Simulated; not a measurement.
The reference is MgO in the rock salt structure (space group Fm-3m, No. 225; a = 4.254 Å).

Computed with Kohn–Sham DFT with the PBE functional, run with PAW and 420 eV plane waves, no spin-orbit coupling.

Carriers are added at fixed cell with a uniform background; the Fermi–Dirac width is that of 300 K.

One change was made to it. Results:

| quantity | base | after |
|---|---|---|
| gap between the host's bands | 4.46 eV | 5.19 eV |
| Fermi level relative to the doped band's edge (positive inside the band; to 0.05 eV) | – | +0.40 eV |
| gap character | direct at Γ | direct at Γ |

**Question.** Which change produced these results?
A. electrons 3.0×10^21 cm⁻³
B. holes 5.0×10^20 cm⁻³
C. holes 2.0×10^22 cm⁻³
D. holes 5.0×10^21 cm⁻³
E. electrons 5.0×10^20 cm⁻³

**Answer.** C, holes 2.0×10^22 cm⁻³. For comparison, the gap between the host's bands in the other runs: electrons 3.0×10^21 cm⁻³ gives 4.39 eV; holes 5.0×10^20 cm⁻³ gives 4.48 eV; electrons 5.0×10^20 cm⁻³ gives 4.45 eV; holes 5.0×10^21 cm⁻³ gives 4.64 eV.

Carriers are added with a uniform compensating background; total energy and stress of such cells depend on the potential's zero and are not compared; many-body gap narrowing is missing at this level. All runs are without spin polarisation; heavy hole doping of the O 2p bands can favour a magnetic state, which was not tried. Whether these cells are dynamically stable was not tested. The base started in Pnma and relaxed to Fm-3m at this level.
